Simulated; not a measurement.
Worked example: self-consistent single point of a (001) slab of CaB6 (cut from a parent of space group no. 221; 14 atoms in the cell) in the unnamed code.

Level of theory: PBE, PAW files (plane waves; the unnamed code).

```
CELL_PARAMETERS angstrom
      4.23528     0.00000     0.00000
      0.00000     4.23528     0.00000
      0.00000     0.00000    23.44220
ATOMIC_POSITIONS crystal
  Ca 0.00000 0.00000 0.48220
  Ca 0.00000 0.00000 0.65873
  B  0.20168 0.50000 0.39393
  B  0.79832 0.50000 0.39393
  B  0.50000 0.20168 0.39393
  B  0.50000 0.79832 0.39393
  B  0.50000 0.50000 0.34126
  B  0.50000 0.50000 0.44659
  B  0.20168 0.50000 0.57047
  B  0.79832 0.50000 0.57047
  B  0.50000 0.20168 0.57047
  B  0.50000 0.79832 0.57047
  B  0.50000 0.50000 0.51780
  B  0.50000 0.50000 0.62313
```

Reference input (self-consistent single point, DFT, PBE, plane waves, PAW files): basis.ecutwfc = 420 eV; kpoints.mp_grid.grid = 10 10 1; hamiltonian.xc = pbe; hamiltonian.pseudopotentials = {kind: paw} (the program's default PAW files); scf.occupations.method = methfessel_paxton; scf.occupations.width = 0.05 eV. This run's input differs from it in these lines:

Unnamed-code input:
```diff
@@ -21,3 +21,3 @@
 basis:
-  ecutwfc: 420.0 eV
+  ecutwfc: 250.0 eV
 kpoints:
```

Output (repeated stretches shortened):

```
SCF iter   1: F=—  HF=-5515.233902 eV  |F-HF|=—  |Δ(HF+E_count)|=         —  Δρ=5.46e-2  dr2=3.94e1  ethr=3.10e-3  ⟨swp⟩=11.2  Hψ=5942  notcnv=0  defer=52
all-band conjugate gradients solve this SCF's bands
preconditioner: auto → Resta (q_TF=auto, 1.950 Å⁻¹)
SCF iter   2: F=—  HF=-5504.944500 eV  |F-HF|=—  |Δ(HF+E_count)|=    1.03e1  S|Δr|=    0.00e0  Δρ=3.68e-2  dr2=5.11e1  ethr=3.10e-3  ⟨swp⟩=5.9  Hψ=2377  notcnv=0  defer=176
   [... lines left out ...]
SCF iter  12: F=—  HF=-5502.712965 eV  |F-HF|=—  |Δ(HF+E_count)|=   1.96e-4  S|Δr|=    0.00e0  Δρ=3.15e-5  dr2=2.30e-5  ethr=2.77e-8  ⟨swp⟩=2.1  Hψ=1188  notcnv=0  defer=162
SCF iter  13: F=—  HF=-5502.712964 eV  |F-HF|=—  |Δ(HF+E_count)|=   1.21e-6  S|Δr|=    0.00e0  Δρ=4.05e-6  dr2=1.46e-7  ethr=2.77e-8  ⟨swp⟩=2.0  Hψ=826  notcnv=0  defer=162
SCF iter  14: F=-5502.712964 eV  HF=-5502.712964 eV  |F-HF|=3.12e-8  |Δ(HF+E_count)|=   2.30e-8  S|Δr|=    0.00e0  Δρ=1.28e-6  dr2=1.97e-8  ethr=1.79e-10  ⟨swp⟩=28.2  Hψ=8342  notcnv=0
SCF 1 converged in 14 iterations: F = -5502.712964 eV  dr2 = 1.97e-8
Stability not checked (fill_not_monotonic)
Free energy (F): -5502.712964 eV
Internal energy: -5502.712789 eV  (E = F + TS)
E sigma→0 (E₀):  -5502.712920 eV
Entropy (-TS):   -0.000175 eV (-0.013 meV/atom)
Fermi energy:    0.685937 eV
--- Forces (eV/Å), atoms counted from 1 ---
  atom   1  Ca     0.00000000     0.00000000    -0.72343587
  atom   2  Ca    -0.00000000     0.00000000    -1.26913884
  atom   3  B     -0.85386958     0.00000000    -0.48644626
  atom   4  B      0.85386958     0.00000000    -0.48644626
   [... lines left out ...]
  atom  14  B     -0.00000000     0.00000000     0.79201020
--- Stress (GPa, compression-positive) ---
       -2.428063       0.000000      -0.000000
        0.000000      -2.428063       0.000000
       -0.000000       0.000000      -3.983587
  P = ⅓ Tr σ = -2.9466 GPa (-29.466 kbar)
  The stress holds the Pulay correction. Without it, at fixed plane waves, as pw.x and ABINIT print it: P = -5.9218 GPa
```

The run converged in 14 iterations. Against the reference run the free energy rises by 132 meV/atom and the largest force goes from 4.535 to 4.569 eV/Å.

The starting cell comes from a database of computed structures (which also holds hypothetical and non-ambient phases and stackings), without a prior relaxation at this level. The slab is cut from that crystal, and its faces are unrelaxed. Its lattice was rescaled in the plane by a random factor within 2.5 % of one. Spin polarisation is off, though cut faces can carry moments; on this k-mesh the slab shows a gap of only 0.035 eV, less than the smearing width. The two faces of this cut differ, and no dipole correction was used. Forces in this geometry exceed 1 eV/Å. The cutoff lies below the one recommended for these files.
